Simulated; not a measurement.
Consider V3Si in the A15 (Cr3Si type) structure (space group Pm-3n, No. 223; a = 4.701 Å). Axes: x, y, z lie along the cube axes.

Structures relaxed with PBE, no SOC.

Base:

Simulated powder pattern, Cu Kα1, λ = 1.54056 Å (kinematic, ideal powder, no thermal factors, no anomalous dispersion; the 10 strongest lines at most, above 2 %, up to 2θ = 90°):

| 2θ (°) | I/Imax (%) | hkl |
|---|---|---|
| 26.80 | 8.7 | (110) |
| 38.26 | 22 | (200) |
| 42.98 | 100 | (210) |
| 47.32 | 46 | (211) |
| 69.16 | 9.8 | (222) |
| 72.42 | 18 | (320) |
| 75.62 | 21 | (321) |
| 81.90 | 10 | (400) |

It is then changed as follows: strain tensor (xx, yy, zz, yz, xz, xy) = (−1.22, −0.39, +0.17, −0.30, −0.67, −0.48) %; the atoms relax in the strained cell.

### Question
Where do the lines fall after the change?

### Answer

Simulated powder pattern, Cu Kα1, λ = 1.54056 Å (kinematic, ideal powder, no thermal factors, no anomalous dispersion; the 10 strongest lines at most, above 2 %, up to 2θ = 90°):

```
2θ (°)  d (Å)  I/Imax (%)       hkl
------  -----  ----------  --------
42.79   2.111          50  (1 0 -2)
42.85   2.109          50  (0 1 -2)
43.00   2.102          49  (0 2 -1)
43.07   2.099         100  (1 -2 0)
43.18   2.094          49  (2 0 -1)
43.22   2.091          50     (021)
43.29   2.088         100     (102)
43.42   2.082          51     (120)
43.65   2.072          51     (210)
43.66   2.071          51     (201)
```

The indices refer to the base's conventional cell; one index is shown for lines that coincide. The space group is now P-1 (No. 2).

Stability against distortions was not tested. Seeded moments were not kept for the base. The final runs are not spin-polarised.
